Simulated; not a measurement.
Bond-angle distributions (per cent of the angles at each element, bins of 10°) of a relaxed model of amorphous Si$_{45}$O$_{18}$N$_{48}$ at 2.75 g/cm³. These are PBE, scalar-relativistic without spin-orbit coupling (plane waves to 420 eV, PAW) values and carry that method's errors.

The cell was made by melting and quenching with the CHGNet potential and then relaxed with DFT. O and N atoms were pushed apart under 1.9 Å during the dynamics, to hinder bonds among them. The hot cell started wider than the set density and was brought back towards it in steps. It is the lowest in DFT energy of 2 quenches. It is a model cell: composition and starting density were chosen by hand, and all elements were melted together. No dispersion term was used. A short ab initio anneal came between quench and relaxation. Its density started from a set value of 2.69 and ended at 2.75 g/cm³. Cooling (nominally 600 K/ps over its main leg) ran many orders faster than in experiment, which tends to leave more defects and strain. A cell of this size samples the disorder only roughly. Volume and shape were free in the relaxation.

Neighbours within Si-Si 2.60 Å, Si-O 1.98 Å, Si-N 2.12 Å, O-O 1.58 Å, O-N 1.64 Å, N-N 1.70 Å count as bonded. Two cations that share two anions don't count as bonded, nor two that share one unless they lie closer than Si-Si 2.38 Å.

```csv
angle (°),at Si,at N
50-60,1,0
60-70,0,0
70-80,0,1
80-90,8,12
90-100,14,8
100-110,32,12
110-120,27,28
120-130,9,17
130-140,6,12
140-150,2,4
150-160,0,3
160-170,0,1
170-180,0,0
```

They go with these counts of neighbours within the cut-offs, cation contacts included: Si mean 4.0, most often 4; N mean 3.0, most often 3.
